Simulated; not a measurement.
The reference is PtSe$_{2}$ in the CdI2 type structure (space group P-3m1, No. 164; layered; relaxed with 0.1 eV smearing).

```yaml
crystal:
  lattice:
    - [3.73853, 0.00000, 0.00000]
    - [-1.86927, 3.23766, 0.00000]
    - [0.00000, 0.00000, 4.63504]
  atoms:
    - { symbol: Pt, position: [0.00000, 0.00000, 0.00000] }
    - { symbol: Se, position: [0.33333, 0.66667, 0.27201] }
    - { symbol: Se, position: [0.66667, 0.33333, 0.72799] }
```

Cartesian axes are those of the cell as printed.

The values are results of PBEsol-D3(BJ)/PAW, no spin-orbit coupling, not measurements.

Strains are applied to the cell and any free atomic positions relax.

One change was made to it. Results:

The largest internal atomic displacement is 0.012 Å; the energy grows by 1.1 meV/atom.

### Question
Which of these changes matches the shifts?
A. uniaxial strain ε_zz = +1.50 %
B. uniaxial strain ε_zz = +2.50 %
C. uniaxial strain ε_zz = −3.00 %
D. uniaxial strain ε_zz = −2.50 %

### Answer
A, uniaxial strain ε_zz = +1.50 %. For comparison, the energy relative to the base in the other runs: uniaxial strain ε_zz = +2.50 % gives +3.0 meV/atom; uniaxial strain ε_zz = −3.00 % gives +5.4 meV/atom; uniaxial strain ε_zz = −2.50 % gives +3.7 meV/atom.

No phonon test of stability was made. The final runs are not spin-polarised.
